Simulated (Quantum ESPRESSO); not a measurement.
Troubleshooting Quantum ESPRESSO: a failed run on EuPb3 (Pm-3m, 4 atoms in the cell). The aim is a self-consistent single point with DFT, LDA (PZ), plane waves, SSSP 1.1.2 efficiency (PBE) pseudopotentials.

The input file:

```fortran
&control
  calculation = 'scf'
  outdir = './tmp/'
  pseudo_dir = './'
  tprnfor = .true.
  tstress = .true.
/
&system
  ibrav = 0
  nat = 4
  ntyp = 2
  ecutwfc = 55
  ecutrho = 440
  occupations = 'smearing'
  smearing = 'gauss'
  degauss = 0.0073499
  nspin = 2
  starting_magnetization(2) = 0.412
  input_dft = 'pz'
/
&electrons
  conv_thr = 1.0d-9
  mixing_beta = 0.9
  mixing_ndim = 2
/
ATOMIC_SPECIES
Pb   207.2000  Pb.pbe-dn-kjpaw_psl.0.2.2.UPF
Eu   151.9640  Eu.GGA-PBE-paw-v1.0.UPF
ATOMIC_POSITIONS crystal
Pb    0.0000000000    0.5000000000    0.5000000000
Pb    0.5000000000    0.0000000000    0.5000000000
Pb    0.5000000000    0.5000000000    0.0000000000
Eu    0.0000000000    0.0000000000    0.0000000000
K_POINTS automatic
4 4 4  1 1 1
CELL_PARAMETERS angstrom
   4.9180000000     0.0000000000     0.0000000000
   0.0000000000     4.9180000000     0.0000000000
   0.0000000000     0.0000000000     4.9180000000
```

Output, abridged:

```
     Self-consistent Calculation

     iteration #  1     ecut=    55.00 Ry     beta= 0.90

     total energy              =   -3160.01527538 Ry
     estimated scf accuracy    <      10.13305171 Ry

     total magnetization       =     4.07 Bohr mag/cell
     absolute magnetization    =     4.12 Bohr mag/cell

     iteration #  2     ecut=    55.00 Ry     beta= 0.90

     total energy              =   -3173.82572541 Ry
     estimated scf accuracy    <     146.88557092 Ry

     total magnetization       =     0.10 Bohr mag/cell
     absolute magnetization    =     0.19 Bohr mag/cell

   [... lines left out ...]

     iteration # 99     ecut=    55.00 Ry     beta= 0.90

     total energy              =   -3176.83274753 Ry
     estimated scf accuracy    <      34.90569924 Ry

     total magnetization       =     0.12 Bohr mag/cell
     absolute magnetization    =     0.13 Bohr mag/cell

     iteration #100     ecut=    55.00 Ry     beta= 0.90

     total energy              =   -3148.37990445 Ry
     estimated scf accuracy    <      27.58012780 Ry

     total magnetization       =    -0.03 Bohr mag/cell
     absolute magnetization    =     0.06 Bohr mag/cell
     End of self-consistent calculation

     convergence NOT achieved after 100 iterations: stopping

   JOB DONE.
```

**Question.** Find the mistake and give the fix.

**Answer.** The fault is unsuitable density mixing. The mixing decides whether the self-consistent loop contracts; it does not change the solution where the loop converges to the same state. To fix it, return to a moderate mixing step with a longer history. The run ended unconverged after 100 iterations.

An input that runs soundly differs in these lines (not the only fix; some lines may just follow from the change or write a value another way):
```diff
-  mixing_beta = 0.9
-  mixing_ndim = 2
+  mixing_beta = 0.4
```

With that input, the run converged in 31 iterations: free energy E − TS -43175.8058 eV; Fermi level (on the code's own zero) 11.83 eV; pressure -3.83 GPa; size of the cell's spin moment 6.83 μB; site moments (μB, in the program's spheres or projections) Pb 0.00, Pb 0.00, Pb 0.00, Eu 6.73 (DFT, LDA (PZ), plane waves, SSSP 1.1.2 efficiency (PBE) pseudopotentials).

On the sound input: the starting cell comes from a database of published, mostly measured structures (it also holds non-ambient and calculated ones), without a prior relaxation at this level. With one magnetic atom in the cell only a parallel order is possible. With U or open f shells several self-consistent states can exist. The f electrons are in the valence without U or exact exchange, which can misplace them near the Fermi level. Spin-orbit terms, which matter for f shells, are left out. With a pressure of about -4 GPa the cell is away from its equilibrium volume at this level.
